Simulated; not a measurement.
Take TiO2 (space group C2/m, No. 12; a cell from a computed database, its experimental status unchecked) as the base.

```xyz
12
Lattice="6.1345 -1.8777 0.0000 6.1345 1.8777 0.0000 -1.9353 0.0000 6.3360" Properties=species:S:1:pos:R:3 pbc="T T T"
Ti     8.4986     0.0000     4.5551
Ti     1.8352     0.0000     1.7808
Ti    -0.1400     0.0000     4.4996
Ti    10.4738     0.0000     1.8363
O     -0.0031     0.0000     2.3423
O     10.3369     0.0000     3.9937
O      6.4681     0.0000     4.4779
O      3.8657     0.0000     1.8581
O      1.6202     0.0000     0.0213
O      8.7136     0.0000     6.3146
O      8.3570     0.0000     2.1874
O      1.9768     0.0000     4.1486
```

Cartesian axes are those of the cell as printed.

Computed with plane-wave PAW DFT at the PBE level (unnamed code 420 eV), scalar-relativistic without spin-orbit coupling.

Base values:

```
Quantity                         Value
-----------------------------  -------
Band gap                       2.76 eV
Shortest interatomic distance  1.773 Å
```

The change: uniaxial stress, 8 GPa compression along x; all other stress components relax to zero.

**Question.** Predict the new band gap.

**Answer.** The band gap decreases by 0.82 eV, from 2.76 eV to 1.94 eV.

**Question.** What does the calculation give for the energy relative to the base after the change?

**Answer.** The energy rises by 27 meV/atom.

**Question.** Estimate the effect on the strain response.

**Answer.** The strain response (xx, yy, zz) comes out as (−21.34, +2.78, +15.87) %.

**Question.** What does the calculation give for the shortest interatomic distance after the change?

**Answer.** The shortest interatomic distance goes up by 0.129 Å, from 1.773 Å to 1.902 Å.

Stability under load was not tested beyond the relaxation. All final runs are without spin polarisation. Under uniaxial stress, 8 GPa compression along x atoms moved by over 0.3 Å (layers or molecules slid or turned), so the response is not a plain elastic one. Under uniaxial stress, 8 GPa compression along x the cell changed shape so far that it is another structure. This is not the structure that TiO2 has at room temperature and ambient pressure.
